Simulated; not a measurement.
zinc blende AlN, (111) cell, strained to SiC (AlN held in this type, which need not be the stable form; held in plane at the lattice of SiC): strain -0.53 and -0.53 % in plane, +0.19 % along the normal after relaxing.

```yaml
crystal:
  lattice:
    - [3.09703, 0.00000, 0.00000]
    - [-1.54851, 2.68210, 0.00000]
    - [0.00000, 0.00000, 7.64105]
  atoms:
    - { symbol: Al, position: [0.00000, 0.00000, 0.00033] }
    - { symbol: N, position: [0.00000, 0.00000, 0.24967] }
    - { symbol: Al, position: [0.33333, 0.66667, 0.33366] }
    - { symbol: N, position: [0.33333, 0.66667, 0.58300] }
    - { symbol: Al, position: [0.66667, 0.33333, 0.66700] }
    - { symbol: N, position: [0.66667, 0.33333, 0.91634] }
```

Values marked by level come from PBE (plane waves to 420 eV, PAW); r2SCAN (plane waves to 500 eV, PAW); PBE with spin-orbit coupling (plane waves to 420 eV, PAW); HSE06 (plane waves to 420 eV, PAW); HSE06 with spin-orbit coupling (plane waves to 420 eV, PAW). Geometries and values that name no level are of the first. Values not marked SOC have no spin–orbit coupling; PBE gaps are too small against experiment. Its k-point mesh 12×12×4, Fermi–Dirac width 0.01 eV. HSE06 ran on meshes of its own (9×9×3, 6×6×2); its edges and gaps are taken over the mesh and over extra points off it, mostly where PBE has its edges.

All levels ran on one geometry.

```json
[
 {"level": "PBE", "mesh": "12×12×4", "gap (eV)": "3.30", "valence edge over the mean potential (eV)": "3.51", "conduction edge (eV)": "6.81"},
 {"level": "r2SCAN", "mesh": "12×12×4", "gap (eV)": "3.91", "valence edge over the mean potential (eV)": "3.25", "conduction edge (eV)": "7.16"},
 {"level": "HSE06", "mesh": "9×9×3", "gap (eV)": "…", "valence edge over the mean potential (eV)": "…", "conduction edge (eV)": "…"},
 {"level": "PBE+SOC", "mesh": "12×12×4", "gap (eV)": "3.29", "valence edge over the mean potential (eV)": "3.52", "conduction edge (eV)": "6.81"},
 {"level": "HSE06+SOC", "mesh": "6×6×2", "gap (eV)": "…", "valence edge over the mean potential (eV)": "…", "conduction edge (eV)": "…"}
]
```

**Question.** Some entries are withheld; supply them.

**Answer.** 
- HSE06, gap (eV): 4.52
- HSE06, valence edge over the mean potential (eV): 2.58
- HSE06, conduction edge (eV): 7.10
- HSE06+SOC, gap (eV): 4.51
- HSE06+SOC, valence edge over the mean potential (eV): 2.58
- HSE06+SOC, conduction edge (eV): 7.10
